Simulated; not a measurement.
Consider this model of liquid or glassy (it is in mid-quench) silicon carbide (Si$_{60}$C$_{36}$). The frame is taken from the quench, at a set temperature of 2537 K (mean kinetic temperature of the ramp that ends there 2705 K), run with the CHGNet potential and a short-range wall. The volume is set by the preparation, not predicted. It is a model cell: composition and starting density were chosen by hand, and all elements were melted together. Levels lie close to the Fermi energy in this frame, and no moments were tried. The stretch lasted under a few ps.

```xyz
96
Lattice="11.0402 0.0000 0.0000 0.0000 11.0402 0.0000 0.0000 0.0000 11.0402" Properties=species:S:1:pos:R:3 pbc="T T T"
Si     6.4938     4.1397    10.7055
Si     4.5707     2.3667     9.9975
Si     1.5021     4.2840     2.6161
Si     5.3138     0.2577     5.8129
Si     8.7746     0.8366     5.2157
Si     0.5205     2.5814     6.6941
Si     8.6286     6.8742     0.3420
Si     1.2858     7.9028    10.8049
Si    10.7249     5.9565     1.5050
Si     2.2180     4.7934     8.5665
Si     3.9982     5.1419     4.6337
Si     1.0911     5.6872     4.9776
Si     1.0711    10.9065     3.5104
Si     8.5481     7.0946     4.5074
Si    10.5489     3.8900     9.3484
Si     8.9249     8.9856     6.5147
Si     3.2315     8.2659     5.5333
Si     5.9750     5.0738     8.0070
Si     0.1947     8.8438     2.1184
Si     7.1709     7.4949     6.4019
Si     9.2058     0.4836     0.8788
Si     0.6790     0.1257     0.0665
Si     0.8834     5.4899    10.8073
Si     2.5941     2.3627     4.4329
Si     6.8751    10.5601    10.5315
Si     3.2994     0.6483     8.3255
Si     6.2145     2.8804     8.3501
Si    10.6416     5.6393     6.4610
Si     8.9333     4.1343     7.4086
Si     0.5315     0.9365     8.1991
Si     0.1059     7.8445     7.8978
Si     2.9109     0.2809     0.8678
Si     4.8371     8.3425     0.2516
Si     5.5634     6.1675     0.6063
Si     3.2882     6.8730     9.8621
Si     8.6687     4.3929     1.4892
Si     6.4298     2.0651     4.0786
Si     8.7129     1.9255     2.9543
Si     4.1291     2.3466     6.5301
Si     6.2514     8.6591     4.5560
Si     8.9593     9.3612    10.9656
Si     2.7696     7.3550     2.0922
Si     2.7387     4.1431     6.4717
Si     4.5381     4.1510     2.4293
Si    10.7906     1.7433     2.5619
Si     3.1457     6.8710     7.5353
Si     1.0672     9.0859     6.2381
Si     8.5429     2.9749     9.3763
Si     9.7856     9.3040     3.9844
Si     1.0656     2.2552    10.0962
Si     6.9300     1.1692     0.7576
Si     8.5607     4.6341     4.3383
Si     5.4896     9.2726     9.3695
Si     3.5309     9.4292     7.3856
Si     1.1469    10.0294     9.3740
Si     6.8871     5.0206     5.8798
Si     4.6497     1.7951     1.2174
Si     9.1447     0.5485     9.1118
Si     6.4912    10.2276     2.1320
Si     7.0440     7.3901     1.9560
C      7.6776     6.6711     9.6306
C      2.0580    10.0367     2.5896
C     10.5582     8.1379     6.2923
C      7.6433     8.9698     8.6072
C      3.8663     1.2762     5.1426
C      7.7396     7.4952     8.2967
C      1.8423    10.8188     7.6272
C      4.4100     8.2451     3.6732
C      2.2410     4.1548     4.3016
C      5.9323     4.9243     3.5339
C      3.0400     8.1701     0.2367
C      1.1571     1.9161     3.4353
C      0.4074    10.3745     5.1140
C      5.9058     0.9507     2.4480
C      3.9262     5.5350     1.5002
C      6.9148     0.9148     5.4852
C     10.0406    10.4398     5.4342
C      0.2885     5.7833     3.2784
C      0.7004     7.1077     2.7853
C      7.6626     9.4384     3.6522
C      8.7736     9.7465     8.5111
C      4.0941     8.0040     8.5664
C      6.6359     5.9226     9.6648
C      4.5144     9.0191     2.3432
C      3.4397     0.9813    10.2689
C      6.8083     3.9927     4.4448
C      4.3719     5.4268     6.5933
C      2.4178     4.2460    11.0332
C      8.4037     1.5242    10.7266
C      2.9198     3.3022    10.0346
C      3.4358    10.0118     2.1172
C      3.3570     7.1907     3.7832
C      4.9355    10.7800     7.7009
C      7.4891     1.6729     6.6547
C      2.9528     4.6368     1.4674
C      7.9600     1.4728     8.0554
```

The numbers are results of PBE, scalar-relativistic without spin-orbit coupling (plane waves to 420 eV, PAW), not measurements. Sampling: one k-point at (1/4, 1/4, 1/4); Fermi-Dirac width 0.1 eV; no spin polarisation. One k-point is coarse where levels lie close to the Fermi energy, as here: forces can move by some tenths of an eV/Å on a denser mesh.

Question: What static pressure (without the ions' kinetic part) does the frame have on this sampling and cutoff?

Answer: 2.16 GPa

Question: List the forces that the calculation returns.

Answer: 
```
atom     Fx     Fy     Fz
----  -----  -----  -----
Si1    0.74   0.31   0.30
Si2    0.45   1.37  -0.12
Si3   -1.13  -0.15  -0.16
Si4   -2.34  -3.17   1.12
Si5    1.03   0.35  -0.75
Si6   -0.34   2.02  -1.05
Si7    0.78   0.76  -0.87
Si8   -1.00   1.61  -0.66
Si9   -2.47  -0.10   1.18
Si10  -0.73   0.05   1.87
Si11   1.26   2.62  -0.80
Si12   1.95  -0.70  -1.99
Si13  -3.42   4.41   3.18
Si14   0.41  -0.44  -0.93
Si15   2.21   1.56   0.20
Si16   2.26   1.87   0.85
Si17  -1.55  -1.05  -1.95
Si18  -1.46   1.26  -0.25
Si19   0.83  -0.54   0.15
Si20  -0.31  -0.84   0.85
Si21   2.64  -0.91   2.13
Si22  -1.17   2.08   3.06
Si23   1.36  -1.81  -2.71
Si24  -0.92  -1.47   0.02
Si25   0.42  -2.38  -0.54
Si26   2.25   1.64   0.97
Si27  -0.38  -2.32  -0.38
Si28  -2.53   0.60   2.89
Si29   1.05   0.84  -2.10
Si30  -1.91   0.36   0.19
Si31   0.33  -1.85   4.02
Si32   0.11  -0.05  -0.14
Si33   0.02   0.69   2.64
Si34  -1.20  -1.43  -0.09
Si35   0.75  -1.10   0.85
Si36  -0.12  -0.03   0.61
Si37   0.58   0.08  -1.84
Si38  -2.14   0.77   0.31
Si39   0.09   0.77   3.41
Si40  -1.58   0.21   0.33
Si41   0.09  -0.48  -0.23
Si42  -1.13  -0.82  -1.46
Si43  -0.30  -0.22   0.31
Si44   3.16  -2.37   1.22
Si45  -0.34  -0.46  -2.26
Si46   0.43  -1.66  -3.75
Si47   2.35   1.04  -1.81
Si48  -2.62  -1.11   1.62
Si49  -2.18  -0.80  -0.97
Si50   1.41   0.74  -0.04
Si51  -0.70   3.65   2.19
Si52   2.17  -0.25  -1.65
Si53   0.46   0.56  -4.11
Si54   1.41   0.91   0.80
Si55   0.24  -3.64  -2.22
Si56   0.01   1.68   2.48
Si57  -0.12   0.74   2.68
Si58   0.09  -1.81  -0.72
Si59  -0.01  -1.59   1.43
Si60   0.33  -0.28   1.28
C61    3.48   3.82  -2.34
C62    4.77  -4.02  -2.70
C63   -1.03  -1.98  -1.27
C64   -0.97  -2.11   0.60
C65    0.74  -0.44  -1.42
C66   -0.09   1.30   1.07
C67    0.37  -2.90   0.67
C68    2.16   0.38  -0.85
C69    2.24   2.05   2.37
C70   -0.87  -1.25   1.30
C71   -1.39  -1.17   1.15
C72    3.20  -1.10   1.62
C73   -0.38   0.21   0.13
C74    0.26   1.50   0.44
C75    3.07   5.93   0.21
C76    1.57   1.26   1.50
C77   -3.04   1.37   0.27
C78    0.79   0.86   0.35
C79    0.83   0.70  -2.32
C80   -0.36   0.73  -1.64
C81    0.00   0.49  -0.55
C82    0.51   2.01   1.12
C83   -4.25  -4.56  -0.10
C84   -0.63   1.98   0.87
C85   -0.23  -2.49  -2.38
C86   -2.78  -1.18  -2.47
C87   -0.72   0.03  -0.41
C88    0.07  -0.42   1.06
C89    0.68   0.96  -2.10
C90   -1.87   2.70   0.48
C91   -1.19  -1.00  -0.30
C92    2.60   0.06   2.71
C93   -1.70  -1.40  -0.31
C94    1.99  -0.44   1.76
C95   -5.08  -3.24  -4.13
C96   -2.34   1.62  -2.99
```
(forces in eV/Å)
